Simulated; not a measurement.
An unnamed-code run: C with a change (tensor shear ε_xz = +0.69 %); plane-wave PAW DFT at the PBEsol-D3(BJ) level (unnamed code, 420 eV), no SOC.

Input:

Unnamed-code input:
```yaml
crystal:
  lattice:
    - [2.458278933, 0, 0.0169621246]
    - [-1.2291394665, 2.1289320055, -0.0084810623]
    - [0.0452880282, 0, 6.563482343]
  atoms:
    - { symbol: C, position: [0, 0, 0.25] }
    - { symbol: C, position: [0, 0, 0.75] }
    - { symbol: C, position: [0.3333333333, 0.6666666667, 0.25] }
    - { symbol: C, position: [0.6666666667, 0.3333333333, 0.75] }
basis: { ecutwfc: 420, ecutrho_ratio: 4, xc_grid: 2, fft_grid_basis: typed }
kpoints: { mp_grid: { grid: [15, 15, 5] } }
hamiltonian:
  xc: pbesol
  dispersion: d3bj
  pseudopotentials: { kind: paw }
scf: { occupations: { method: fermi_dirac, width: 0.05 }, convergence: { dr2_threshold: 0.0000000004 } }
relax: { f_tol: 0.005, max_steps: 50 }
output: { forces: true, stress: true }
checkpoint: { write: state.ck, write_every: 1000 }
```

Output:

```
Relaxation: its limit of steps is 50 (relax.max_steps)
WARN dft: RAYON_NUM_THREADS=1 ignored (pool sized by the plan → 1); use --threads N
Pseudopotentials: kind: paw
Pseudopotential: C, paw, valence charge 4
Functional definition: PBEsol
Crystal: 4 atoms, lattice volume = 34.348 Å³
Basis set: ecut = 420 eV, 651 PW (Γ), exchange–correlation on 36×36×90 points (8 copies of the dense FFT grid, shifted against one another)
Bands: 12, of which v1, the nominal top of the filled ones, is band 8 counted from 1 (7 counted from 0)
Symmetry: 4 space group operations
Space group: C2/c (ITA 15), of the structure as read, at distance tolerance 3.3e-5 Å
k-points: 304 of 1125
PAW frozen core: C, regenerated for the run's functional, and the local potential with it
Initial density: superposition of atomic densities (neutral atoms: chi_scale 0, normalization atom), corrected by the library's trained network
Initial wavefunctions: pseudopotential atomic-orbital guess
Eigensolver: davidson
Functional: x = pbesol(κ = 0.804, μ = 0.12345679012345678), c = pbesol(β = 0.046)
SCF iter   1: F=—  HF=-987.194232 eV  |F-HF|=—  |Δ(HF+E_count)|=         —  Δρ=3.72e-3  dr2=3.53e-3  ethr=1.77e-3  ⟨swp⟩=5.6  Hψ=19556  notcnv=0
all-band conjugate gradients solve this SCF's bands
preconditioner: auto → none
SCF iter   2: F=—  HF=-987.194574 eV  |F-HF|=—  |Δ(HF+E_count)|=   3.42e-4  Δρ=2.14e-3  dr2=1.40e-3  ethr=2.20e-5  ⟨swp⟩=1.9  Hψ=7263  notcnv=0
SCF iter   3: F=—  HF=-987.194663 eV  |F-HF|=—  |Δ(HF+E_count)|=   8.96e-5  Δρ=2.50e-4  dr2=1.74e-5  ethr=8.74e-6  ⟨swp⟩=2.6  Hψ=6370  notcnv=0
SCF iter   4: F=—  HF=-987.194677 eV  |F-HF|=—  |Δ(HF+E_count)|=   1.34e-5  Δρ=6.69e-5  dr2=1.06e-6  ethr=1.08e-7  ⟨swp⟩=2.0  Hψ=6078  notcnv=0
SCF iter   5: F=—  HF=-987.194678 eV  |F-HF|=—  |Δ(HF+E_count)|=   1.74e-6  Δρ=1.53e-5  dr2=3.91e-8  ethr=6.65e-9  ⟨swp⟩=2.6  Hψ=6248  notcnv=0
SCF iter   6: F=—  HF=-987.194678 eV  |F-HF|=—  |Δ(HF+E_count)|=   2.67e-9  Δρ=4.18e-6  dr2=2.75e-9  ethr=2.44e-10  ⟨swp⟩=2.7  Hψ=6035  notcnv=0
SCF iter   7: F=-987.194678 eV  HF=-987.194678 eV  |F-HF|=1.60e-11  |Δ(HF+E_count)|=  6.04e-10  Δρ=5.81e-7  dr2=4.66e-11  ethr=2.50e-12  ⟨swp⟩=5.0  Hψ=13455  notcnv=0
SCF 1 converged in 7 iterations: F = -987.194678 eV  dr2 = 4.66e-11
relax step   1: F+E_penalty+E_count = -987.19467828 eV  Δ(F+E_penalty+E_count) = +0.000e0 eV  max|allowed force component| = 2.264e-4 eV/Å  Δτ_max = 0.0000 Å  (7 SCF iters, accepted)
the relaxation is at rest under the 4 symmetry operations that the run kept from its start: a minimum is not shown …
SCF converged after 7 iterations
Free energy (F): -987.194678 eV
Harris-Foulkes:  -987.194678 eV  (|F-HF|=1.60e-11)
Internal energy: -987.193470 eV  (E = F + TS)
E sigma→0 (E₀):  -987.194074 eV
Entropy (-TS):   -0.001208 eV (-0.302 meV/atom)
Fermi energy:    7.193326 eV
--- Per-component energies (eV) ---
  E_band       = -30.803003
  E_kinetic    = 363.560654
  E_local      = -588.297642  (includes V_loc(G=0)·N_el)
  E_nonlocal   = 109.713437
  E_hartree    = 174.433819
  E_xc         = -190.530244
  E_vxc        = -236.831276  (∫ρ·V_xc dr)
  E_paw        = -381.931495  (= ΣΔE_a)
  E_vpaw       = -27.815770  (= ΣTr[D̂ρ^β])
  E_aug_tail   = 0.000032  (compensation charges beyond the density's cutoff)
  E_ewald      = -473.775646
  E_disp       = -0.450789  (pairwise vdW)
  E_core_change = 0.084402  (= ΣΔE_core)
  E_smearing   = -0.001208  (= −TS)
  E_closure    = -0.000000  (closes the sum)
  Σ components = -987.194678   (vs F -987.194678, Δ=0.00e0)
  [band-id]    e_kinetic+e_local+e_nonlocal+2·e_hartree+e_vxc+e_vpaw+e_augmentation_tail = -30.802925   (vs E_band -30.803003, Δ=7.77e-5)
--- Forces (eV/Å), atoms counted from 1 ---
  atom   1  C     -0.00000000    -0.00022639    -0.00000000
  atom   2  C      0.00000000     0.00022639     0.00000000
  atom   3  C      0.00000000    -0.00001671     0.00000000
  atom   4  C     -0.00000000     0.00001671    -0.00000000
  max |Σ_I F_I| component: 2.71e-20 eV/Å
--- Stress (GPa, compression-positive) ---
       -0.027193      -0.000000      -0.039968
       -0.000000      -0.004550      -0.000000
       -0.039968      -0.000000       0.006592
  P = ⅓ Tr σ = -0.0084 GPa (-0.084 kbar)
  The stress holds the Pulay correction. Without it, at fixed plane waves, as pw.x and ABINIT print it: P = -0.5614 GPa
  The stress includes an estimate of the error left by incomplete SCF convergence (largest component -0.0003 GPa).
--- Band table ---
  band table: none
--- Relaxed structure (1 steps of the walk, 1 accepted, 0 SCFs on fresh bases) ---
  F+E_penalty+E_count = -987.19467828 eV   max|allowed force component| = 2.264e-4 eV/Å
  atoms:
    - { symbol: C, position: [0.0, 0.0, 0.25] }
    - { symbol: C, position: [0.0, 0.0, 0.75] }
    - { symbol: C, position: [0.3333333333499999, 0.6666666667, 0.25] }
    - { symbol: C, position: [0.66666666665, 0.3333333332999999, 0.75] }
```

The mesh was chosen for an insulator and is coarse for the gapless case. The cells carry an imposed strain or load. No phonon test of stability was made. The cell was made from C in the graphite type structure (space group P6_3/mmc, No. 194; layered, stacked along the Cartesian z axis) by this change: tensor shear ε_xz = +0.69 %.
